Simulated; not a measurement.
An ideal cubic perovskite cell is held by its symmetry; such compounds can tilt or shift off centre at room temperature. Cells marked so need not be the phases stable at ambient conditions, and some may be hypothetical.

 Where the default PAW files enter, the runs use the earlier of the program's two default sets.

The gap is the functional's own. No spin-orbit coupling. Mid-gap values are interpolated on the energy grid.

A. Al2Os (I4/mmm, not sure to be the ambient phase, 3 atoms a cell, 13.8 Å³ an atom), along the normal of (110)
B. Li3Bi (Fm-3m, not sure to be the ambient phase, 4 atoms a cell, 18.7 Å³ an atom), along the normal of (001)
C. Na2S (Fm-3m, anti-fluorite, not sure to be the ambient phase, 3 atoms a cell, 22.9 Å³ an atom), along the normal of (110)
D. NaMgF₃ (Pm-3m, cubic perovskite, not sure to be the ambient phase, 5 atoms a cell, 12.3 Å³ an atom, -3 GPa at this level), along the normal of (111)
E. LiH (Fm-3m, rock salt, 2 atoms a cell, 7.3 Å³ an atom, 4 GPa at this level), along the normal of (001)

**Question.** Put the candidates in order of mid-gap decay constant of the slowest evanescent state, highest first, for r2SCAN run with an electronic-structure code.

**Answer.** D (0.54 1/Å), C (0.26 1/Å), E (0.18 1/Å), A (0.14 1/Å), B (0.10 1/Å)
